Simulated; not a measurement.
# Ni: Ni → Co

Base system: Ni in the fcc (Cu type) structure (space group Fm-3m, No. 225; a = 3.4781 Å; ferromagnetic).

It is then changed as follows: Co takes the place of Ni on all its sites, then cell and atoms are relaxed.

All numbers come from r2SCAN (plane waves to 500 eV, PAW, spin-orbit coupling left out). Γ-centred 23×23×23 mesh, Fermi–Dirac width 0.05 eV.

| quantity | base | changed | shift |
|---|---|---|---|
| volume per atom | 10.52 Å³ | 10.84 Å³ | +0.32 Å³ |
| space group | Fm-3m (No. 225) | Fm-3m (No. 225) | – |
| shortest interatomic distance | 2.459 Å | 2.484 Å | +0.025 Å |
| band gap | zero | zero | – |
| magnetic state | ferromagnetic | ferromagnetic | – |
| largest site moment | 0.81 μB | 1.95 μB | +1.148 μB |

Final structure:

```yaml
crystal:
  lattice:
    - [0.00000, 1.75674, 1.75674]
    - [1.75674, 0.00000, 1.75674]
    - [1.75674, 1.75674, 0.00000]
  atoms:
    - { symbol: Co, position: [0.00000, 0.00000, 0.00000] }
```

Other magnetic orders, which the real material may have, were not ruled out. No phonon test of stability was made. This is not the structure that Co has at room temperature and ambient pressure.

The program is a quantum-chemistry and plane-wave code.
